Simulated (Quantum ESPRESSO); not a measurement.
A user runs Quantum ESPRESSO on the (111) slab of SnSeS (cut from a parent of space group no. 156; 15 atoms in the cell) and asks whether the run is sound. The aim is a self-consistent single point with DFT, PBE, plane waves, GBRV 1.5 ultrasoft (PBE) pseudopotentials.

Input as run:

```fortran
&control
    calculation = 'scf'
    prefix = 'pwscf'
    outdir = './tmp/'
    pseudo_dir = './'
    tprnfor = .true.
    tstress = .true.
/
&system
    ibrav = 0
    nat = 15
    ntyp = 3
    ecutwfc = 40
    ecutrho = 200
    occupations = 'smearing'
    smearing = 'cold'
    degauss = 0.0036749
/
&electrons
    conv_thr = 1.0e-11
    mixing_beta = 0.5
    mixing_mode = 'local-TF'
/
ATOMIC_SPECIES
Sn   118.7100  se_pbe_v1.uspp.F.UPF
Se    78.9710  sn_pbe_v1.4.uspp.F.UPF
S     32.0600  s_pbe_v1.4.uspp.F.UPF
ATOMIC_POSITIONS crystal
Sn  0.00306100    0.89840400    0.38176500
Sn  0.54319600    0.81813300    0.45504300
Sn  0.08333100    0.73786200    0.52832200
Sn  0.62346700    0.65759100    0.60159700
Sn  0.16360200    0.57732000    0.67487600
Se  0.45133200    0.66852600    0.36345200
Se  0.99146800    0.58825600    0.43672700
Se  0.53160300    0.50798500    0.51000600
Se  0.07173900    0.42771400    0.58328500
Se  0.61187400    0.34744300    0.65655900
S   0.02520700    0.18744400    0.32512400
S   0.56534300    0.10717300    0.39839900
S   0.10547800    0.02690200    0.47167800
S   0.64561300    0.94663100    0.54495200
S   0.18574900    0.86636100    0.61823100
K_POINTS automatic
3 2 1  0 0 0
CELL_PARAMETERS angstrom
   6.38976500     0.00000000     0.00000000
   3.19488200     6.51051800     0.00000000
   0.00000000     0.00000000    24.60600000
```

Output (repeated stretches shortened):

```
     G-vector sticks info
     --------------------
     sticks:   dense  smooth     PW     G-vecs:    dense   smooth      PW
     Sum        2369    1893    527               329893   236247   35225

     bravais-lattice index     =            0
     lattice parameter (alat)  =      12.0749  a.u.
   [... lines left out ...]
        13        S      tau(  13) = (   0.1189290   0.0274104   1.8163593  )
        14        S      tau(  14) = (   1.1189284   0.9645203   2.0985261  )
        15        S      tau(  15) = (   0.6189294   0.8827334   2.3807123  )

     number of k points=     6  Marzari-Vanderbilt smearing, width (Ry)=  0.0037
                       cart. coord. in units 2pi/alat
        k(    1) = (   0.0000000   0.0000000   0.0000000), wk =   0.3333333
        k(    2) = (   0.0000000  -0.4907263   0.0000000), wk =   0.3333333
        k(    3) = (   0.3333333  -0.1635754   0.0000000), wk =   0.3333333
        k(    4) = (   0.3333333  -0.6543017   0.0000000), wk =   0.3333333
        k(    5) = (  -0.3333333  -0.1635755   0.0000000), wk =   0.3333333
        k(    6) = (  -0.3333333  -0.6543018   0.0000000), wk =   0.3333333

     Dense  grid:   329893 G-vectors     FFT dimensions: (  60,  64, 216)

     Smooth grid:   236247 G-vectors     FFT dimensions: (  50,  60, 192)

     Initial potential from superposition of free atoms

     starting charge     124.9992, renormalised to     130.0000

     negative rho (up, down):  8.576E-04 0.000E+00
     Self-consistent Calculation

     iteration #  1     ecut=    40.00 Ry     beta= 0.50

     negative rho (up, down):  1.836E-02 0.000E+00

     total energy              =   -1134.22975255 Ry
     estimated scf accuracy    <       3.49744243 Ry

     iteration #  2     ecut=    40.00 Ry     beta= 0.50

     negative rho (up, down):  4.924E-02 0.000E+00

     total energy              =   -1133.98841060 Ry
     estimated scf accuracy    <       1.04544898 Ry

     iteration #  3     ecut=    40.00 Ry     beta= 0.50

     negative rho (up, down):  6.594E-02 0.000E+00

     total energy              =   -1133.99752393 Ry
     estimated scf accuracy    <       0.18259607 Ry

   [... 20 blocks of this kind left out ...]

     iteration # 24     ecut=    40.00 Ry     beta= 0.50

     negative rho (up, down):  8.395E-04 0.000E+00

     total energy              =   -1134.03280864 Ry
     estimated scf accuracy    <          1.2E-11 Ry

     iteration # 25     ecut=    40.00 Ry     beta= 0.50

     negative rho (up, down):  8.405E-04 0.000E+00
     End of self-consistent calculation

     the Fermi energy is    -0.4654 ev

!    total energy              =   -1134.03280864 Ry
     estimated scf accuracy    <          3.4E-12 Ry
     smearing contrib. (-TS)   =      -0.00020274 Ry
     internal energy E=F+TS    =   -1134.03260590 Ry

     convergence has been achieved in  25 iterations

     negative rho (up, down):  8.405E-04 0.000E+00

     Forces acting on atoms (cartesian axes, Ry/au):

     atom    1 type  1   force =     0.01690506    0.10972961   -0.03040411
     atom    2 type  1   force =     0.01109918    0.00635548   -0.03260527
     atom    3 type  1   force =    -0.02388874   -0.02540409   -0.00234276
     atom    4 type  1   force =     0.00013288   -0.00026109    0.02365499
   [... lines left out ...]
     Total force =     0.266726     Total SCF correction =     0.000003
   [... lines left out ...]

     negative rho (up, down):  8.405E-04 0.000E+00
          total   stress  (Ry/bohr**3)                   (kbar)     P=       15.01
   0.00011863  -0.00004151   0.00001453           17.45       -6.11        2.14
  -0.00004151   0.00008625   0.00001856           -6.11       12.69        2.73
   0.00001453   0.00001856   0.00010122            2.14        2.73       14.89

   JOB DONE.
```

Q: Is this run sound? If not, what is wrong?

A: The run is not sound. The fault is potential files assigned to the wrong elements. Each file describes one element; swapped files give the atoms the wrong cores and charges. To fix it, match the files to the elements. The run converged in 25 iterations without an error; against the sound input the largest force goes from 1.870 to 2.960 eV/Å.

The sound input it was made from differs as follows (other fixes are possible):
```diff
-Sn   118.7100  se_pbe_v1.uspp.F.UPF
-Se    78.9710  sn_pbe_v1.4.uspp.F.UPF
+Sn   118.7100  sn_pbe_v1.4.uspp.F.UPF
+Se    78.9710  se_pbe_v1.uspp.F.UPF
-Sn  0.00306100    0.89840400    0.38176500
-Sn  0.54319600    0.81813300    0.45504300
-Sn  0.08333100    0.73786200    0.52832200
-Sn  0.62346700    0.65759100    0.60159700
-Sn  0.16360200    0.57732000    0.67487600
-Se  0.45133200    0.66852600    0.36345200
-Se  0.99146800    0.58825600    0.43672700
-Se  0.53160300    0.50798500    0.51000600
-Se  0.07173900    0.42771400    0.58328500
-Se  0.61187400    0.34744300    0.65655900
-S   0.02520700    0.18744400    0.32512400
-S   0.56534300    0.10717300    0.39839900
-S   0.10547800    0.02690200    0.47167800
-S   0.64561300    0.94663100    0.54495200
-S   0.18574900    0.86636100    0.61823100
+Sn    0.00306100    0.89840400    0.38176500
+Sn    0.54319600    0.81813300    0.45504300
+Sn    0.08333100    0.73786200    0.52832200
+Sn    0.62346700    0.65759100    0.60159700
+Sn    0.16360200    0.57732000    0.67487600
+Se    0.45133200    0.66852600    0.36345200
+Se    0.99146800    0.58825600    0.43672700
+Se    0.53160300    0.50798500    0.51000600
+Se    0.07173900    0.42771400    0.58328500
+Se    0.61187400    0.34744300    0.65655900
+S     0.02520700    0.18744400    0.32512400
+S     0.56534300    0.10717300    0.39839900
+S     0.10547800    0.02690200    0.47167800
+S     0.64561300    0.94663100    0.54495200
+S     0.18574900    0.86636100    0.61823100
```

With that input, the run converged in 28 iterations: free energy E − TS -15438.8143 eV; Fermi level (on the code's own zero) -1.30 eV; pressure averaged over the cell with its vacuum 0.77 GPa; largest force (vector length) 1.870 eV/Å (DFT, PBE, plane waves, GBRV 1.5 ultrasoft (PBE) pseudopotentials).

On the sound input: the starting cell comes from a database of computed structures (which also holds hypothetical and non-ambient phases and stackings), without a prior relaxation at this level. The slab is cut from that crystal, and its faces are unrelaxed. Its lattice was rescaled in the plane by a random factor within 2.5 % of one. Spin polarisation is off, though cut faces can carry moments; the slab shows no gap. The two faces of this cut differ, and no dipole correction was used. Forces in this geometry exceed 1 eV/Å. Without a gap this mesh is coarse (it stands for a supercell whose shortest in-plane vector is 15 Å).
